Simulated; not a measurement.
# How the band gap of BaS3 (P-42₁m, No. 113) moves with the method

No measured value is used here.

**Question.** Put these levels in order of the band gap that they give for BaS3 (P-42₁m, No. 113), smallest first: G0W0@PBEsol+SOC, LDA+SOC, r²SCAN+SOC.

**Answer.** LDA+SOC (1.27 eV), r²SCAN+SOC (1.76 eV), G0W0@PBEsol+SOC (2.65 eV)

Computed values are for a static lattice.  A ± on a computed value is a rough bar: the spread of its extrapolation, a floor set from checks against published values, or a statistical error. Values are at the measured cell. Cutoffs differ between the levels. The program's density-functional and Hartree–Fock values are scalar-relativistic unless marked +SOC, with PAW data made under PBE.
